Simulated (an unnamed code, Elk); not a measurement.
An unnamed-code input for a self-consistent single point of Ba (Im-3m, 1 atom in the cell) (DFT, PBE, plane waves, PAW files):

Unnamed-code input:
```yaml
crystal:
  lattice:
    - [-2.508750, 2.508750, 2.508750]
    - [2.508750, -2.508750, 2.508750]
    - [2.508750, 2.508750, -2.508750]
  atoms:
    - { symbol: Ba, position: [0.000000, 0.000000, 0.000000] }
basis:
  ecutwfc: 420.0 eV
kpoints:
  mp_grid: { grid: [12, 12, 12] }
hamiltonian:
  xc: pbe
  pseudopotentials: { kind: paw }
scf:
  occupations: { method: fermi_dirac, width: 0.05 eV }
output:
  forces: true
  eigenvalues: true
  stress: true
```

Problem. Write the same calculation as an input for Elk.

Solution. This is the input that was run; spellings and numerical settings could be chosen otherwise.

```
tasks
  0

xctype
  20

swidth
  0.00183747

maxscl
  100

scale
  8.21139379

avec
   -0.5773502692    0.5773502692    0.5773502692
    0.5773502692   -0.5773502692    0.5773502692
    0.5773502692    0.5773502692   -0.5773502692

atoms
  1
  'Ba.in'
  1
  0.0000000000  0.0000000000  0.0000000000    0.0 0.0 0.0

ngridk
  12 12 12
```

Basis settings and potentials, where a program has them, do not carry over. This input uses DFT, PBE, all-electron FP-LAPW, Elk's shipped species files, default APW+lo basis.

The starting cell has typed, rounded lattice constants, without a prior relaxation at this level. Its lattice was rescaled by a random factor within 2.5 % of one. For this run, on top of that: lattice scaled by 0.98.
